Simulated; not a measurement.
Data:

```
CELL_PARAMETERS angstrom
     -0.04010     3.24302     3.30149
      3.24302    -0.04010     3.30149
      3.20292     3.20292     0.00000
ATOMIC_POSITIONS crystal
  Sn 0.99757 0.99757 0.00243
  Sn 0.25243 0.25243 0.24757
```

These are PBEsol, rigid bands (plane waves, PAW, scalar-relativistic) values and carry that method's errors. Condition of this run: uniaxial stress along [110] of 1 GPa (compression positive) (the target of the relaxation). Cell: cell and atoms relaxed with PBEsol, then loaded as said.

**Question.** Is this a good metal at this level?

**Answer.** No. No gap is resolved, and few carriers conduct, as in a semimetal or a zero-gap semiconductor. N(E_F) = 0.119 states/eV a cell at 300 K and the Drude plasma energy along the best axis is 1.30 eV, against 9 to 13 eV for Cu, Ag and Al at such levels.

Both figures for this crystal are rough: the 12×12×12 k-mesh samples such small pockets coarsely, and with only every second point kept it shows a gap. Spin-orbit coupling is left out; it can open or close a small gap.
